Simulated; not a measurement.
Zinc-blende HgS held on (001) ZnSe takes an in-plane strain of -4.32 % and relaxes by +6.12 % along the normal; a/√2 of the free crystal is 4.237 Å.

Calculation: PBE (plane waves to 420 eV, PAW). Scalar-relativistic, without spin–orbit coupling. Its k-point mesh 8×8×5, Fermi–Dirac width 0.01 eV.

Q: Find the Poisson ratio that this response implies and the critical thickness by Matthews and Blakeslee for 60° dislocations in a single layer, h = b (1 − ν/4) [ln(h/b) + 1] / [4π f (1 + ν)].

A: ε⊥/ε∥ = −2ν/(1 − ν) gives ν = 0.41 (an average over this finite strain, with about 0.1 % of mesh error in the strains). With b = a/√2 = 4.24 Å and f = 0.0432, iteration ends at h ≈ 8 Å. That is only about two Burgers vectors, where continuum dislocation theory no longer holds well, so it says just that the limit is a few atomic layers. The formula is an equilibrium bound; grown layers often stay strained beyond it.
